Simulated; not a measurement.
Starting structure for the (32-50) surface of hcp Os in its 1x1 cell, outermost plane spacing 0.18 Å in the ideal cut.

```xyz
40
Lattice="4.3465 0.0000 0.0000 0.0000 12.0054 0.0000 0.0000 0.0000 27.0000" Properties=species:S:1:pos:R:3 pbc="T T T"
Os     1.0866     6.3186     8.2103
Os     3.2599     7.8983     8.3927
Os     1.0866    11.0576     8.7575
Os     3.2599     0.6319     8.9399
Os     1.0866     3.7912     9.3047
Os     3.2599     5.3708     9.4871
Os     1.0866     8.5302     9.8519
Os     3.2599    10.1098    10.0343
Os     1.0866     1.2637    10.3991
Os     3.2599     2.8434    10.5815
Os     1.0866     6.0027    10.9464
Os     3.2599     7.5824    11.1288
Os     1.0866    10.7417    11.4936
Os     3.2599     0.3159    11.6760
Os     1.0866     3.4753    12.0408
Os     3.2599     5.0549    12.2232
Os     1.0866     8.2142    12.5880
Os     3.2599     9.7939    12.7704
Os     1.0866     0.9478    13.1352
Os     3.2599     2.5275    13.3176
Os     1.0866     5.6868    13.6824
Os     3.2599     7.2664    13.8648
Os     1.0866    10.4258    14.2296
Os     3.2599     0.0000    14.4120
Os     1.0866     3.1593    14.7768
Os     3.2599     4.7390    14.9592
Os     1.0866     7.8983    15.3240
Os     3.2599     9.4780    15.5064
Os     1.0866     0.6319    15.8712
Os     3.2599     2.2115    16.0536
Os     1.0866     5.3708    16.4185
Os     3.2599     6.9505    16.6009
Os     1.0866    10.1098    16.9657
Os     3.2599    11.6895    17.1481
Os     1.0866     2.8434    17.5129
Os     3.2599     4.4230    17.6953
Os     1.0866     7.5824    18.0601
Os     3.2599     9.1620    18.2425
Os     1.0866     0.3159    18.6073
Os     3.2599     1.8956    18.7897
```

Computed with PBE (plane waves to 420 eV, PAW).

Model: 40-atom slab, 10.6 Å thick at the start, 9x3x1 mesh, Fermi-Dirac 0.1 eV, dipole correction, all atoms relaxed; start symmetry kept, larger cells not searched; no spin, no spin-orbit, no U.

Which atoms move most when this structure relaxes, how far, and what energy is gained?

the energy falls by 1.33 eV. Moves over a fifth of the largest (Å, atoms counted from 1):

```
atom    Δx     Δy     Δz
----  ----  -----  -----
Os1   0.00   0.06   0.18
Os4   0.00  -0.17   0.09
Os37  0.00   0.17  -0.09
Os40  0.00  -0.06  -0.18
Os2   0.00  -0.10   0.12
Os3   0.00   0.09   0.12
Os38  0.00  -0.09  -0.12
Os39  0.00   0.10  -0.12
Os5   0.00   0.11   0.08
Os36  0.00  -0.11  -0.08
Os8   0.00  -0.08  -0.02
Os10  0.00  -0.05  -0.06
Os31  0.00   0.05   0.06
Os33  0.00   0.08   0.02
Os7   0.00   0.07   0.00
Os9   0.00   0.06  -0.02
Os32  0.00  -0.06   0.02
Os34  0.00  -0.07   0.00
Os6   0.00  -0.04   0.03
Os20  0.00   0.00  -0.05
Os21  0.00   0.00   0.05
Os35  0.00   0.04  -0.03
Os11  0.00  -0.02   0.04
Os30  0.00   0.02  -0.04
```

Path of the relaxation:

| step | E − E_final (eV) | largest force component (eV/Å) |
|---|---|---|
| 1 | 1.333 | 1.822 |
| 2 | 0.278 | 0.886 |
| 3 | 0.078 | 0.362 |
| 5 | 0.007 | 0.120 |
| 6 | 0.001 | 0.046 |
| 7 | 0.000 | 0.028 |
| 8 | 0.000 | 0.004 |
